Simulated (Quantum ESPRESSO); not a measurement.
Quantum ESPRESSO run on Hf₂HC (R-3m, 4 atoms in the cell): self-consistent single point.

Method of the run: PBEsol, GBRV 1.5 ultrasoft (PBESOL) pseudopotentials (plane waves; Quantum ESPRESSO).

The change in words: lattice scaled by 0.98. Reference geometry:
```yaml
crystal:
  lattice:
    - [1.67971, 0.96978, 5.28561]
    - [-1.67971, 0.96978, 5.28561]
    - [0.00000, -1.93956, 5.28561]
  atoms:
    - { symbol: Hf, position: [0.75545, 0.75545, 0.75545] }
    - { symbol: Hf, position: [0.24455, 0.24455, 0.24455] }
    - { symbol: H, position: [0.00000, 0.00000, 0.00000] }
    - { symbol: C, position: [0.50000, 0.50000, 0.50000] }
```

Reference input (self-consistent single point, DFT, PBEsol, plane waves, GBRV 1.5 ultrasoft (PBESOL) pseudopotentials): ecutwfc = 40 Ry; ecutrho = 320 Ry; occupations = smearing; smearing = gauss; degauss = 0.019992 Ry; potentials = {Hf: hf_pbesol_v1.uspp.F.UPF, H: h_pbesol_v1.4.uspp.F.UPF, C: c_pbesol_v1.2.uspp.F.UPF}; K_POINTS = automatic 11 11 11 0 0 0; conv_thr = 1e-10 Ry; mixing_beta = 0.7. This run's input differs from it in these lines:

```diff
@@ -26,5 +26,5 @@
 CELL_PARAMETERS angstrom
-   1.67970998     0.96978101     5.28560600
-  -1.67970998     0.96978101     5.28560600
-   0.00000000    -1.93956202     5.28560600
+   1.64611584     0.95038543     5.17989400
+  -1.64611584     0.95038543     5.17989400
+   0.00000000    -1.90077085     5.17989400
 ATOMIC_POSITIONS alat
@@ -33,3 +33,3 @@
 H     0.00000000    0.00000000    0.00000000
-C     0.00000000    0.00000000    1.40818471
+C     0.00000000    0.00000000    1.40818470
 K_POINTS automatic
```

Output, abridged:

```
     Self-consistent Calculation

     iteration #  1     ecut=    40.00 Ry     beta= 0.70

     negative rho (up, down):  2.144E-01 0.000E+00

     total energy              =    -328.42104101 Ry
     estimated scf accuracy    <       4.60420234 Ry

     iteration #  2     ecut=    40.00 Ry     beta= 0.70

     negative rho (up, down):  2.202E-01 0.000E+00

     total energy              =    -329.39345777 Ry
     estimated scf accuracy    <       1.94350090 Ry

     iteration #  3     ecut=    40.00 Ry     beta= 0.70

     negative rho (up, down):  2.226E-01 0.000E+00

     total energy              =    -329.79500895 Ry
     estimated scf accuracy    <       0.46553867 Ry

   [... 6 blocks of this kind left out ...]

     iteration # 10     ecut=    40.00 Ry     beta= 0.70

     negative rho (up, down):  2.260E-01 0.000E+00

     total energy              =    -329.90998205 Ry
     estimated scf accuracy    <          1.5E-10 Ry

     iteration # 11     ecut=    40.00 Ry     beta= 0.70

     negative rho (up, down):  2.260E-01 0.000E+00
     End of self-consistent calculation

     Number of k-points >= 100: set verbosity='high' to print the bands.

     the Fermi energy is    15.2453 ev

!    total energy              =    -329.90998205 Ry
     estimated scf accuracy    <          1.5E-11 Ry
     smearing contrib. (-TS)   =      -0.00515319 Ry
     internal energy E=F+TS    =    -329.90482885 Ry

     convergence has been achieved in  11 iterations

     negative rho (up, down):  2.260E-01 0.000E+00

     Forces acting on atoms (cartesian axes, Ry/au):

     atom    1 type  1   force =     0.00000000    0.00000000    0.00069832
     atom    2 type  1   force =     0.00000000    0.00000000   -0.00069832
     atom    3 type  2   force =    -0.00000000    0.00000000    0.00000000
     atom    4 type  3   force =     0.00000000   -0.00000000    0.00000000

     Total force =     0.000988     Total SCF correction =     0.000009

     negative rho (up, down):  2.260E-01 0.000E+00
          total   stress  (Ry/bohr**3)                   (kbar)     P=      -31.70
  -0.00023464  -0.00000000   0.00000000          -34.52       -0.00        0.00
   0.00000000  -0.00023464   0.00000000            0.00      -34.52        0.00
   0.00000000   0.00000000  -0.00017725            0.00        0.00      -26.07

   JOB DONE.
```

The run converged in 11 iterations. Against the reference run the free energy goes down by 36.9 meV/atom, the pressure goes from -13.37 to -3.17 GPa and the largest force goes from 0.555 to 0.018 eV/Å.

The starting cell comes from a database of computed structures (which also holds hypothetical and non-ambient phases and stackings), without a prior relaxation at this level. Its lattice was rescaled by a random factor within 2.5 % of one. For this run, on top of that: lattice scaled by 0.98. With a pressure of about -3 GPa the cell is away from its equilibrium volume at this level.

Cost on one core of a shared machine: roughly 2 min.
